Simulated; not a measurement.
Thermal expansion of Ti in the hcp (Mg type) structure

Method: quasi-harmonic approximation, PBE density-functional theory (plane waves, PAW); phonon mesh 4×4×3, k mesh 12×12×9. Another polymorph of this substance is known too; which is more stable was not tested here. The run noted for some of its cells that some bands missed the eigensolver's tolerance.

| T (K) | α_a (10⁻⁶/K) | α_c (10⁻⁶/K) | C_P (J/mol/K) | bulk modulus B_T (GPa) | γ |
|---|---|---|---|---|---|
| 50 | 3.2 | -2.2 | 5.4 | 111 | 0.90 |
| 100 | 6.7 | 0.3 | 14.9 | 110 | 1.08 |
| 150 | 8.3 | 2.6 | 19.7 | 110 | 1.13 |
| 200 | 9.1 | 3.9 | 22.1 | 109 | 1.15 |
| 250 | 9.6 | 4.5 | 23.4 | 108 | 1.16 |

The conventional lattice constants at 250 K is a = 2.945 Å, c = 4.664 Å and the entropy at 250 K is 27.2 J/(mol K). The adiabatic bulk modulus at 250 K is 109 GPa. The bulk modulus without vibrations is 112 GPa and the zero-point volume expansion is 0.35 %.

Zero-point expansion is included. Terms beyond the volume dependence of harmonic modes are not.

Whether this phase is the stable one at each condition was not tested.

The program is an electronic-structure code.
